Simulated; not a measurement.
Starting structure for Y on the 1x1 (100) surface of rock-salt TiN (cut with top plane N + Ti), one in a 2x2 cell, started at the site 'bridge N-Ti (span 2.1 Å)'.

Host crystal: rock-salt TiN, a metal or without a clear band gap (PBE).

```
CELL_PARAMETERS angstrom
      6.00603     0.00000     0.00000
      0.00000     6.00603     0.00000
      0.00000     0.00000    25.50000
ATOMIC_POSITIONS crystal
  N  0.00000 0.00000 0.37332
  N  0.00000 0.50000 0.37332
  N  0.50000 0.00000 0.37332
  N  0.50000 0.50000 0.37332
  Ti 0.25000 0.25000 0.37990
  Ti 0.25000 0.75000 0.37990
  Ti 0.75000 0.25000 0.37990
  Ti 0.75000 0.75000 0.37990
  N  0.25000 0.25000 0.45741
  N  0.25000 0.75000 0.45741
  N  0.75000 0.25000 0.45741
  N  0.75000 0.75000 0.45741
  Ti 0.00000 0.00000 0.45964
  Ti 0.00000 0.50000 0.45964
  Ti 0.50000 0.00000 0.45964
  Ti 0.50000 0.50000 0.45964
  N  0.00000 0.00000 0.54259
  N  0.00000 0.50000 0.54259
  N  0.50000 0.00000 0.54259
  N  0.50000 0.50000 0.54259
  Ti 0.25000 0.25000 0.54036
  Ti 0.25000 0.75000 0.54036
  Ti 0.75000 0.25000 0.54036
  Ti 0.75000 0.75000 0.54036
  N  0.25000 0.25000 0.62668
  N  0.25000 0.75000 0.62668
  N  0.75000 0.25000 0.62668
  N  0.75000 0.75000 0.62668
  Ti 0.00000 0.00000 0.62010
  Ti 0.00000 0.50000 0.62010
  Ti 0.50000 0.00000 0.62010
  Ti 0.50000 0.50000 0.62010
  Y  0.12500 0.12500 0.75453
```

These are PBE (plane waves to 420 eV, PAW) values and carry that method's errors.

Model: 33-atom slab, 6.5 Å thick at the start under the adsorbate (thin: gaps and levels are the slab's own), 5x5x1 mesh, Fermi-Dirac 0.1 eV, dipole correction, 16 atoms held, the rest relaxed; held to the start's symmetry, so lower structures may exist; no spin, no spin-orbit, no U, no dispersion correction. Held atoms (counted from 1): 1, 2, 3, 4, 5, 6, 7, 8, 9, 10, 11, 12, 13, 14, 15, 16.

### Question
Which atoms move most when this structure relaxes, how far, and what energy is gained?

### Answer
the energy falls by 1.69 eV. At the end it is bonded to N + 4 Ti. In PBE it is, or lies within 0.03 eV of, the lowest of the starts that converged. Moves over a fifth of the largest (Å, atoms counted from 1):

```tsv
atom	Δx	Δy	Δz
Y33	0.74	0.74	-1.03
```

Path of the relaxation:

| step | E − E_final (eV) | largest force component (eV/Å) |
|---|---|---|
| 1 | 1.687 | 0.985 |
| 2 | 1.429 | 1.174 |
| 4 | 0.864 | 1.387 |
| 5 | 0.556 | 1.280 |
| 7 | 0.108 | 0.388 |
| 8 | 0.039 | 0.170 |
| 10 | 0.000 | 0.021 |
| 11 | 0.000 | 0.020 |
